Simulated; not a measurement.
**PBE against r2SCAN: B**

Take B (space group R-3m, No. 166; a = 4.898 Å, c = 12.545 Å (hexagonal axes)) as the base.

(Cell as relaxed with PBE.)

Levels (PAW, earlier PAW set): PBE (420 eV, scalar-relativistic without spin-orbit coupling); r2SCAN (500 eV, scalar-relativistic without spin-orbit coupling).

Each level relaxes its own structure.

| quantity | PBE | r2SCAN |
|---|---|---|
| volume per atom | 7.24 Å³ | … |
| lattice parameter a | 4.898 Å | … |
| lattice parameter c | 12.545 Å | … |
| band gap | 1.45 eV | … |
| gap character | indirect, T → k = (0.286, 0.286, -0.286) in the run's primitive reciprocal basis | … |
| hole mass | 2.1 mₑ along k, 0.20 mₑ across | … |

Question: Given the PBE results, estimate those of r2SCAN.

Answer: 
- volume per atom, r2SCAN: 7.22 Å³
- lattice parameter a, r2SCAN: 4.898 Å
- lattice parameter c, r2SCAN: 12.513 Å
- band gap, r2SCAN: 1.62 eV
- gap character, r2SCAN: indirect, T → k = (0.286, 0.286, -0.286) in the run's primitive reciprocal basis
- hole mass, r2SCAN: 2.0 mₑ along k, 0.19 mₑ across

PBE's lattice parameter c lies 0.0327 Å above r2SCAN's (0.3 %); PBE's band gap lies 0.17 eV below r2SCAN's; the two agree on the lattice parameter a and gap character. Neither level is exact; r2SCAN is the comparison here, not a measurement.

Masses are band curvatures over ±0.01 Å⁻¹ around the edge. Along k means along the line from Γ to the band edge. Stability against distortions was not tested.
